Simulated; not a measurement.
## A computed series for SiC: response to strain

Base system: SiC in the wurtzite structure (space group P6_3mc, No. 186; a = 3.0759 Å, c = 5.0477 Å). Axes: x lies along a and z along c of the hexagonal cell.

Strains are applied to the cell and any free atomic positions relax; under biaxial strain the out-of-plane vector relaxes too; under stress the whole cell relaxes.

Calculations: Kohn–Sham DFT with the PBEsol functional, run with PAW and 420 eV plane waves, no SOC.

Notes on the quantities. pressure: mean of the normal stresses, compression positive.

```csv
variant,smallest direct gap,band gap,volume per atom,pressure
base,3.86 eV,2.12 eV,10.34 Å³,0.01 GPa
"biaxial strain +0.85 %, plane normal [001]",3.75 eV,2.23 eV,10.50 Å³,-3.29 GPa
isotropic strain −0.79 %,3.91 eV,2.08 eV,10.10 Å³,5.55 GPa
uniaxial strain ε_yy = −1.68 %,3.88 eV,1.95 eV,10.17 Å³,3.93 GPa
"uniaxial stress, 2 GPa compression along x",3.87 eV,2.08 eV,10.31 Å³,–
```

Stability under load was not tested beyond the relaxation.
